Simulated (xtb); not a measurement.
xtb 6.7.1, GFN2-xTB: Zr(S)(OMe)(Cp) (C[O][Zr+]=[S].c1cc[cH-]c1), 17 atoms. The geometry is a generated start, not checked to be a minimum at this level.

```json
{
  "method": "GFN2-xTB",
  "--acc": "1 (default)",
  "--etemp (K)": "300 (default)",
  "detailed input (--input)": "none: ANC optimiser, Lindh (1995) Hessian, microcycle=20, maxdispl=1.0, hlow=0.01 (default)",
  "basis_functions": "56",
  "valence_electrons": "48"
}
```

```xyz
17

Zr    -0.7656     0.1963     0.4085
S     -1.0630    -0.5249     2.5862
O     -1.5474    -1.1359    -0.6182
C     -1.9034    -2.4382    -0.2387
H     -2.0579    -2.4955     0.8559
H     -2.8295    -2.7301    -0.7533
H     -1.1055    -3.1414    -0.5290
C      0.5528     2.2504     0.1275
C      0.5650     1.6394    -1.1570
C      1.2717     0.4215    -1.0571
C      1.6994     0.2685     0.2870
C      1.2782     1.4138     1.0123
H      0.2373     3.2691     0.3408
H      0.2096     2.0912    -2.0793
H      1.5373    -0.2286    -1.8846
H      2.3691    -0.5030     0.6628
H      1.5518     1.6473     2.0361
```

Charge 0 and multiplicity 1 are set for this test and not shown to be the ground state.

The structure is relaxed from this start with --opt LEVEL for the levels crude, sloppy, loose, lax, normal, tight, vtight, extreme, once each. Up to the end of the extreme run atoms move by at most 0.67 Å along an axis.

Task: Which level is enough to come within 5 meV of the tightest end point?

Result: normal: 22 cycles against 125, ending 1.8 meV above.

| level | cycles | energy above the extreme run (meV) | gradient norm (eV/Å) |
|---|---|---|---|
| crude | 1 | 20 | 0.13 |
| sloppy | 1 | 20 | 0.13 |
| loose | 1 | 20 | 0.13 |
| lax | 1 | 20 | 0.13 |
| normal | 22 | 1.8 | 0.023 |
| tight | 32 | 1.2 | 0.0061 |
| vtight | 35 | 1.2 | 0.0023 |
| extreme | 125 | — | 0.0012 |
